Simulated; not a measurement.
Defect: interstitial H in zinc-blende ZnTe, charge state +1. All values below come from PBE, PAW (plane waves to 420 eV).

64-site cell at the relaxed PBE lattice, one k-point at (0.250, 0.250, 0.250), smearing 0.01 eV, spin-restricted, no finite-size correction. Static, classical nuclei. Spin-orbit coupling is left out. The charge state is imposed; whether it is stable for some Fermi level was not computed. Sites that were not tried may lie lower.

Barriers: single points on a 2×2×2 k-point mesh shifted by half a step at the bands' geometries (they differ from the bands' own by up to 0.07 eV, and are uncertain by about as much).

The step: several atoms move together, H the farthest. Atoms about the jump, Cartesian Å from the middle of the jump, before and after:

```csv
atom,x0,y0,z0,x1,y1,z1
H1,0.77,0.79,-0.06,-0.77,-0.79,0.06
Zn2,-0.37,-0.36,1.21,0.36,0.38,1.18
Te3,-1.59,-1.57,-0.75,-1.77,-1.75,-0.95
Te4,1.79,1.81,-0.94,1.61,1.62,-0.74
Zn5,-3.12,0.05,-2.27,-3.18,0.12,-2.36
Zn6,0.03,-3.10,-2.27,0.09,-3.17,-2.37
Zn7,-0.07,3.22,-2.37,-0.01,3.15,-2.26
Zn8,3.20,-0.05,-2.37,3.13,0.00,-2.26
```

Task: Predict the transition state.

Result: 
| atom | x | y | z |
|---|---|---|---|
| H1 | 0.00 | 0.02 | -0.67 |
| Zn2 | -0.01 | 0.01 | 1.20 |
| Te3 | -1.47 | -1.45 | -0.74 |
| Te4 | 1.50 | 1.52 | -0.76 |
| Zn5 | -3.10 | 0.07 | -2.30 |
| Zn6 | 0.05 | -3.08 | -2.30 |
| Zn7 | -0.04 | 3.14 | -2.30 |
| Zn8 | 3.12 | -0.02 | -2.31 |
It lies 0.44 eV above the start and 0.44 eV above the end. The saddle point's order was not checked, and it lies on a symmetry element of the cell, where a band can be held.
